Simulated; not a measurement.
H on the unreconstructed (0001) surface of Ti2AlC (top plane Al), one in a 2x2 cell, energies for each (32.6 Å²). Energies are against ½ H2(g), without zero-point or thermal terms; each row is named by its start.

Calculation: PBE (plane waves to 420 eV, PAW).

Model: 37-atom slab, 13.7 Å thick at the start under the adsorbate, 5x5x1 mesh, Fermi-Dirac 0.1 eV, dipole correction, 16 atoms held, the rest relaxed; held to the start's symmetry, so lower structures may exist; no spin, no spin-orbit, no U, no dispersion correction.

Negative values mean binding.

```csv
starting site,E_ads (eV),height (Å),nearest host atom (Å),bonded to,Δ work function (eV),lateral drift (Å)
top Al,0.06,1.67,Al 1.61,Al,___,0.0
hollow Al-Al-Al over C at depth 3.4 Å,___,___,Al 1.98,3 Al,-0.01,0.0
hollow Al-Al-Al over Ti at depth 2.2 Å,0.53,0.63,Al 2.00,3 Al,-0.32,0.0
bridge Al-Al (span 3.1 Å),0.27,1.18,Al 1.84,2 Al,0.06,0.3
```

**Question.** Some entries are withheld; supply them.

**Answer.** 
- top Al, Δ work function (eV): 0.64
- hollow Al-Al-Al over C at depth 3.4 Å, E_ads (eV): 0.31
- hollow Al-Al-Al over C at depth 3.4 Å, height (Å): 1.06
